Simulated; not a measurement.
Step 7 of a relaxation of a melt-quenched model of amorphous titania (Ti20O40). It is a model cell: composition and starting density were chosen by hand, and all elements were melted together.

```
TiO2
1.0
    9.22182    -0.01538     0.04230
   -0.01538     9.40153    -0.20303
    0.04230    -0.20303     9.09069
Ti O
20 40
Direct
  0.44394   0.49680   0.08518
  0.79914   0.79589   0.65349
  0.33008   0.11184   0.43599
  0.78258   0.17101   0.85172
  0.72393   0.45150   0.39389
  0.12674   0.56638   0.63867
  0.96986   0.08727   0.48275
  0.23038   0.06414   0.07663
  0.34331   0.68671   0.86030
  0.80513   0.83388   0.31916
  0.77916   0.51058   0.75150
  0.98320   0.78675   0.94671
  0.15013   0.39183   0.30178
  0.09019   0.21600   0.78760
  0.90855   0.20605   0.18732
  0.44002   0.86450   0.21456
  0.57692   0.15978   0.16317
  0.43736   0.03665   0.79715
  0.49051   0.68674   0.53156
  0.83589   0.56878   0.12564
  0.26480   0.98012   0.25779
  0.64945   0.81588   0.51326
  0.32513   0.61980   0.64568
  0.39905   0.76883   0.38208
  0.14566   0.68797   0.85174
  0.64985   0.64776   0.72039
  0.94728   0.42079   0.18181
  0.40916   0.10476   0.61677
  0.81225   0.62719   0.34421
  0.97449   0.22851   0.94411
  0.71694   0.27648   0.27959
  0.64358   0.53073   0.13251
  0.92877   0.64471   0.65853
  0.98040   0.25851   0.39000
  0.12760   0.21048   0.16408
  0.41302   0.50551   0.89287
  0.39683   0.72776   0.06464
  0.41892   0.84655   0.76983
  0.88039   0.59065   0.92766
  0.46988   0.30210   0.10705
  0.14987   0.05846   0.53106
  0.11155   0.39449   0.72317
  0.54571   0.52050   0.43929
  0.85868   0.88243   0.83262
  0.50554   0.07205   0.32529
  0.25622   0.13741   0.86732
  0.44186   0.02442   0.03981
  0.11047   0.53218   0.44674
  0.89556   0.02564   0.28343
  0.92062   0.14492   0.68538
  0.64223   0.85537   0.21620
  0.26643   0.49067   0.18382
  0.75400   0.12359   0.05493
  0.78706   0.41200   0.57034
  0.71645   0.34855   0.84617
  0.10657   0.93241   0.00146
  0.28844   0.29219   0.40495
  0.91588   0.76414   0.14295
  0.63214   0.06294   0.78802
  0.90431   0.88642   0.50776
```

Computed with PBE, scalar-relativistic without spin-orbit coupling (plane waves to 420 eV, PAW). Sampling: the zone centre alone; Fermi-Dirac width 0.02 eV; no spin polarisation.

### Question
What forces act on the atoms?

### Answer

```csv
atom,Fx,Fy,Fz
Ti1,0.03,-0.07,0.21
Ti2,0.08,0.16,0.16
Ti3,0.05,-0.08,-0.05
Ti4,0.02,0.07,-0.11
Ti5,0.05,-0.01,-0.30
Ti6,-0.04,-0.24,0.13
Ti7,0.02,-0.07,0.04
Ti8,-0.08,0.03,-0.04
Ti9,0.08,0.23,0.18
Ti10,-0.14,0.06,-0.09
Ti11,0.06,-0.17,0.21
Ti12,0.05,0.02,-0.01
Ti13,0.07,-0.02,-0.03
Ti14,0.08,-0.10,-0.07
Ti15,-0.04,-0.03,-0.15
Ti16,-0.05,0.11,-0.14
Ti17,0.05,-0.08,0.04
Ti18,0.13,-0.07,0.02
Ti19,-0.09,0.04,-0.08
Ti20,0.03,0.00,0.12
O21,0.07,0.02,0.09
O22,-0.05,0.04,-0.08
O23,-0.04,-0.04,-0.17
O24,0.10,-0.10,0.16
O25,-0.06,-0.11,-0.03
O26,0.03,-0.05,0.01
O27,-0.01,-0.06,-0.04
O28,0.08,0.04,-0.03
O29,-0.05,0.03,0.07
O30,-0.04,-0.04,0.09
O31,0.03,0.14,0.14
O32,-0.01,0.03,-0.02
O33,-0.05,-0.04,0.00
O34,0.00,-0.14,0.13
O35,-0.04,-0.01,-0.07
O36,-0.07,0.01,-0.06
O37,-0.03,-0.16,-0.12
O38,0.07,0.04,0.03
O39,-0.05,0.09,-0.10
O40,-0.03,0.07,-0.03
O41,-0.04,0.10,-0.01
O42,0.01,0.19,-0.12
O43,-0.19,0.05,0.06
O44,-0.04,-0.04,-0.05
O45,0.02,0.03,-0.01
O46,0.10,0.05,0.00
O47,-0.06,-0.02,0.03
O48,0.00,0.03,0.02
O49,-0.01,0.00,0.09
O50,-0.16,0.03,-0.10
O51,0.15,-0.04,0.07
O52,0.02,0.06,-0.01
O53,0.02,0.02,0.02
O54,0.04,-0.07,0.04
O55,-0.04,0.11,-0.01
O56,-0.06,0.01,0.06
O57,0.03,0.06,-0.07
O58,0.02,-0.16,-0.11
O59,-0.10,-0.02,0.06
O60,0.03,0.07,0.02
```
(forces in eV/Å)
